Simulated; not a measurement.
The starting structures come from a database of crystals and need not be the phases stable at ambient conditions.

 Where the default PAW files enter, the runs use the earlier of the program's two default sets.

Crystal: Zn(GaTe2)2 (I-4, not sure to be the ambient phase, 7 atoms a cell, 30.8 Å³ an atom); both levels run on this one cell.

Complex bands along the normal of (001) by the program (plane waves, PAW, no spin-orbit coupling). r2SCAN gives a gap of 1.49 eV and a slowest mid-gap decay of 0.128 1/Å.

Task: What does PBE give on the same cell, and what does that do to the current through 2 nm?

Result: Gap 1.13 eV, κ = 0.100 1/Å. The mid-gap transmission through 2 nm changes by exp(2 × 20 × (0.128 − 0.100)) = a factor of 3.1 against r2SCAN.

The program is a first-principles code.
